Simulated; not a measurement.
A stack in vacuum: Bi-slab (1×1; three buckled bilayers of bismuth, six atoms) on a single sheet of hBN (√3×√3), started at parallel, no shift (layers strained to one cell); the local minimum reached from a spacing of 3.1 Å, and another start can end elsewhere.

Computed with PBE+D3(BJ) (plane waves to 420 eV, PAW). Spin–orbit coupling is left out; with elements this heavy it can move edges by tenths of an eV. Its k-point mesh 12×12×1, Fermi–Dirac width 0.05 eV. A dipole correction is on.

Task: Predict its spacing, binding and band alignment.

Result: 
- gap between facing atomic planes: 3.53 Å
- step of the vacuum level across the stack (top less bottom): +0.33 eV
- in-plane strain of Bi-slab against the same thin slab relaxed alone: -1.9 %
- interaction energy of the frozen layers: -16.0 meV/Å²
- interaction energy without the D3 term at this geometry: +2.5 meV/Å²
- work functions of the lower and upper faces: 3.45 and 3.78 eV
- electron and hole barriers of hBN, by shifting the isolated sheet's edges rigidly with the potential inside it: 2.26 and 2.41 eV
- work function of the free Bi-slab face: 3.78 eV
- electron barrier by the Schottky–Mott rule, from the layers frozen as in the stack: 2.65 eV
